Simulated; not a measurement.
Computed paths: Al-vacancy pair in epsilon TaN, neutral cell

Defect: Al-vacancy pair (Al on one host Ta site, one Ta site vacant) in epsilon TaN, neutral cell. All values below come from PBE, PAW (plane waves to 420 eV).

Cell of 72 host sites held at the relaxed PBE lattice; a 2×2×2 k-point mesh shifted by half a step along c; Fermi-Dirac width 0.10 eV, spin-restricted; finite-size errors left in. Static, classical nuclei. Spin-orbit coupling is left out. Forms of the defect that were not tried may lie lower.

Barriers: single points on a 3×3×3 k-point mesh shifted by half a step along c at the bands' geometries.

```
Route                                                                                                  Start site over the lowest site run (eV)  Hop (Å)  Forward barrier (eV)  Backward barrier (eV)  Neighbours at the start                                                       Neighbours at the saddle                        Saddle order  Forward, on the band's own sampling (eV)
-----------------------------------------------------------------------------------------------------  ----------------------------------------  -------  --------------------  ---------------------  -----------------------  -----------------------------------------------------------------------------  ----------------------------------  ----------------------------------------
the Al atom itself jumps into the vacancy (Al-vacancy distance between ideal sites 2.92 Å throughout)                                      0.00     3.59                  1.97                   1.97            3 N at 1.96 Å  2 N at 2.35, 2 N at 2.37, 2 N at 2.48; 2 Ta at 2.96, Ta at 3.01, Ta at 3.02 Å  not checked, on a symmetry element                                      1.95
```

Paths come from climbing-image nudged elastic band runs.  A band can be held on a symmetry element, so unchecked saddle points there may be too high.

The whole set of runs took roughly 2.2 core-hours.
